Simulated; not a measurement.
**HfN, element substitutions**

The reference is HfN in the rock salt structure (space group Fm-3m, No. 225; a = 4.5480 Å).

Each row replaces one element on all its sites; cell and atoms are relaxed.

Levels (PAW, earlier PAW set): PBE (420 eV, no spin-orbit coupling); r2SCAN (500 eV, no SOC).

The base cell above is that of PBE; each level relaxes its own structures.

```json
[
 {"case": "N → C", "shortest interatomic distance, PBE": "2.326 Å", "shortest interatomic distance, r2SCAN": "2.320 Å"},
 {"case": "Hf → Ta", "shortest interatomic distance, PBE": "2.208 Å", "shortest interatomic distance, r2SCAN": "2.198 Å"},
 {"case": "N → Cl", "shortest interatomic distance, PBE": "2.633 Å", "shortest interatomic distance, r2SCAN": "2.604 Å"}
]
```

PBE lies above r2SCAN in every row, by 0.005 Å to 0.029 Å. They put the cases in the same order.

Whether these cells are dynamically stable was not tested. As relaxed here, HfCl is a hypothetical phase, not in the database extracts checked. All final runs are without spin polarisation. An odd electron count without spin: HfN and HfCl. This is not the structure that TaN has at room temperature and ambient pressure.
